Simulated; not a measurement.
Slab thickness and the (111) surface of fcc Pd: the same face, mesh and vacuum, all atoms relaxed.

These are PBE (plane waves to 420 eV, PAW) values and carry that method's errors. The runs were spread over different shared machines, so the costs don't show how the work grows from row to row.

| atoms | thickness (Å) | γ (J/m²) | work function, top face (eV) | rough cost |
|---|---|---|---|---|
| 2 | 2.3 | ___ | 5.22 | around 13 core-seconds (rough) |
| 3 | 4.6 | 1.38 | ___ | around 19 core-seconds (rough) |
| 4 | 6.8 | 1.36 | 5.24 | around 40 core-seconds (rough) |
| 5 | 9.1 | 1.36 | 5.21 | very roughly 50 core-seconds |
| 6 | 11.4 | 1.37 | 5.21 | about 23 core-seconds (a rough figure) |
| 7 | 13.7 | 1.36 | 5.22 | very roughly 100 core-seconds |
| 8 | 15.9 | 1.36 | 5.22 | about 80 core-seconds (a rough figure) |
| 10 | 20.5 | 1.37 | 5.21 | around 2.3 core-minutes (rough) |
| 12 | 25.1 | 1.38 | 5.22 | around 3 core-minutes (rough) |
| 16 | 34.2 | 1.38 | 5.22 | very roughly 8 core-minutes |

What belongs in the gaps?


- 2, γ (J/m²): 1.35
- 3, work function, top face (eV): 5.20
